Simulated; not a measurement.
Consider BeTe in the zinc blende structure (space group F-43m, No. 216; a = 5.6637 Å). Axes: x, y, z lie along the cube axes.

Perturbation: the cell is stretched by 2.83 % along z with no lateral relaxation, atoms relaxed at fixed cell.

Levels (PAW): PBE (420 eV, no spin-orbit coupling); PBE+SOC (420 eV, with spin-orbit coupling).

The geometry is relaxed with PBE.

- PBE gap character: indirect, Γ → X
- PBE valence-band top at Γ: 0.00, 0.00, -0.15 eV
- PBE width of the top valence band: 3.05 eV
- PBE electron mass: 2.1 mₑ along k, 0.27 mₑ across (at X)

What does PBE+SOC give at this geometry for the gap character, valence-band top at Γ, width of the top valence band and electron mass?

The gap character is still indirect, Γ → X; the valence-band top at Γ (three highest Kramers pairs, from the VBM) becomes 0.00, -0.10, -0.99 eV (PBE: 0.00, 0.00, -0.15 eV); the width of the top valence band grows by 0.21 eV (3.05 eV → 3.26 eV); the electron mass is still 2.1 mₑ along k, 0.27 mₑ across (at X).

Single points use the geometry relaxed with PBE. Differences between runs with and without spin-orbit coupling are approximate. With Te present, leaving out spin-orbit coupling can change the band edges. The cells carry an imposed strain or load. Effective masses come from finite differences of ±0.01 Å⁻¹. Along k means along the line from Γ to the band edge. Stability against distortions was not tested. Labels are those of the standard path for the cell's own space group.
